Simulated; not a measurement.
Levels about the gap of amorphous C12Sb12S36 (60 atoms in a cell of 1372 Å³, 3.34 g/cm³; zone centre alone, so wide bands show as single levels with stretches between that a denser mesh fills), at the geometry that PBE-D3(BJ) relaxed, where it gives 0.0 GPa on a denser mesh. Exact exchange is cut at the faces of this small cell, which leaves a finite-size error. The participation number counts the atoms over which a state spreads; weights are charges in smoothed Voronoi cells. The levels come from a single point, so bond lengths are those of that geometry. Method of the levels: HSE06-D3(BJ), scalar-relativistic without spin-orbit coupling. Sampling: the zone centre alone; Fermi-Dirac width 0.01 eV; collinear spin, started from moments on atoms (the moments died out).

It comes from a melt-quench run on a machine-learned potential (CHGNet), relaxed afterwards by DFT. The hot cell started wider than the set density and was brought back towards it in steps. It is the lowest in DFT energy of 3 quenches. It is a model cell: composition and starting density were chosen by hand, and all elements were melted together. The geometry includes D3(BJ) dispersion. Its density started from a set value of 3.09 and ended at 3.34 g/cm³. The quench (nominally 120 K/ps over its main leg) was far faster than any real one, so the model tends to hold more defects than a real film. One small periodic cell is one sample of the glass; other quenches scatter about these values. Volume and shape were free in the relaxation.

| E - E(highest filled), eV | filling | spin | participation number | largest on | weight S | weight Sb | weight C |
|---|---|---|---|---|---|---|---|
| -0.39 | filled | up | 31.9 | S, 1 neighbours | 0.74 | 0.16 | 0.10 |
| -0.28 | filled | up | 18.4 | S, 1 neighbours | 0.76 | 0.16 | 0.08 |
| -0.28 | filled | dn | 18.4 | S, 1 neighbours | 0.76 | 0.16 | 0.08 |
| -0.14 | filled | up | 26.8 | S, 2 neighbours | 0.70 | 0.15 | 0.14 |
| -0.14 | filled | dn | 26.8 | S, 2 neighbours | 0.70 | 0.15 | 0.14 |
| 0.00 | filled | up | 17.6 | Sb, 4 neighbours | 0.53 | 0.40 | 0.07 |
| 0.00 | filled | dn | 17.6 | Sb, 4 neighbours | 0.53 | 0.40 | 0.07 |
| 1.09 | empty | dn | 18.0 | C, 3 neighbours | 0.58 | 0.09 | 0.32 |
| 1.09 | empty | up | 18.0 | C, 3 neighbours | 0.58 | 0.09 | 0.32 |
| 1.26 | empty | up | 21.1 | C, 3 neighbours | 0.48 | 0.18 | 0.34 |
| 1.26 | empty | dn | 21.1 | C, 3 neighbours | 0.48 | 0.18 | 0.34 |
| 1.63 | empty | up | 23.5 | C, 3 neighbours | 0.51 | 0.12 | 0.37 |
| 1.63 | empty | dn | 23.5 | C, 3 neighbours | 0.51 | 0.12 | 0.37 |
| 1.79 | empty | dn | 17.6 | C, 3 neighbours | 0.51 | 0.23 | 0.26 |

The levels at -0.39 and +1.79 eV also come in both spins, of which the table lists one each. The lowest participation number, 17.6, is shared by the highest filled level and the empty level at +1.79 eV, so none of these levels sits on a single atom. The one at +1.79 eV is largest on a C atom with 3 neighbours (S 1.67 Å, S 1.73 Å, S 1.77 Å).
